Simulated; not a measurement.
Start from CsSnBr3 in the cubic perovskite structure (space group Pm-3m, No. 221; a = 5.896 Å). Axes: x, y, z lie along the cube axes.

All numbers come from PBE, spin-orbit coupling left out, earlier PAW set.

It is then changed as follows: uniaxial strain ε_xx = +5.41 %, all other strain components held at zero; the atoms relax in the strained cell.

Problem. Predict the stress tensor and what it implies for the stiffness.

Solution. Stress of the strained cell less that of the base (GPa, compression positive):
```
  -1.70    0.00    0.00
   0.00   -0.36    0.00
   0.00    0.00   -0.36
```

Then −Δσ_ii/ε with ε = 0.0541 gives secant stiffness values (nonlinear terms included at this strain): C11 ≈ 31 GPa, C12 ≈ 6.6 GPa and C13 ≈ 6.6 GPa.

As a check, the harmonic strain energy −½ V₀ Δσ:ε is 12 meV/atom; the computed energy rise is 13 meV/atom.

Whether these cells are dynamically stable was not tested. Many cubic perovskites are stable only at high temperature; tilts and polar distortions were not tested.
